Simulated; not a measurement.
AlB2-type AlB2, relaxed (plane waves) with several semilocal functionals. Each gives its own volume and its own bulk modulus:

```csv
level,V0 (Å³/atom),bulk modulus B0 (GPa),ln V0,ln B0
LDA,8.250,192.2,2.1102,5.2585
PBE-D4,8.311,190.6,2.1176,5.2502
PBE-D3(BJ),8.320,189.0,2.1187,5.2417
r²SCAN-D4,8.359,192.2,2.1233,5.2585
PBEsol,8.469,184.5,2.1364,5.2176
revPBE,8.718,173.0,2.1654,5.1533
```

Q: Fit a straight line to ln B0 against ln V0. What does it predict for r²SCAN+rVV10, whose volume is 8.436 Å³/atom?

A: With x = ln V0 and y = ln B0: means 2.12860 and 5.22997; Σ(Δx Δy) = -0.003933, Σ(Δx²) = 0.002001, so the slope is -1.97. At x = 2.1325 the line gives y = 5.22997 + (-1.97) × (2.1325 − 2.12860) = 5.2223, or 185.4 GPa. The run with r²SCAN+rVV10 gives 188.4 GPa, +1.6 % from the line. The rows used scatter about it by up to 1.8 %, while the largest value lies 11 % above the smallest.

Measured: 170 ± 1 GPa (measured, 300 K, not corrected to a static lattice, Al-deficient sample, Al0.89B2; as tabulated in Loa et al. (2002), arXiv:cond-mat/0206051).

The program's density-functional and Hartree–Fock values are scalar-relativistic unless marked +SOC, with PAW data made under PBE.

The program is a quantum-chemistry and plane-wave code.
